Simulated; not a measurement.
Functionals compared on the unreconstructed (100) surface of rock-salt TiN (cut with top plane N + Ti), in the program (plane waves, PAW). The structure was relaxed with PBE; the other rows are single points on it. Cutoff 420 eV (500 eV for r2SCAN).

Model: 32-atom slab (2x2 surface cell), 6.5 Å thick at the start (thin: gaps and levels are the slab's own), 5x5x1 mesh, Fermi-Dirac 0.1 eV, dipole correction, 16 atoms held, the rest relaxed; start symmetry kept, larger cells not searched; no spin, no spin-orbit, no U. These notes are the PBE run's.

```json
[
 {"functional": "PBE", "work function of the top face (eV)": "2.82", "rough cost of the single point": "–"},
 {"functional": "RPBE", "work function of the top face (eV)": "2.63", "rough cost of the single point": "about 50 core-seconds (a rough figure)"},
 {"functional": "r2SCAN", "work function of the top face (eV)": "2.72", "rough cost of the single point": "around 100 core-seconds (rough)"}
]
```

The program is a quantum-chemistry and plane-wave code.
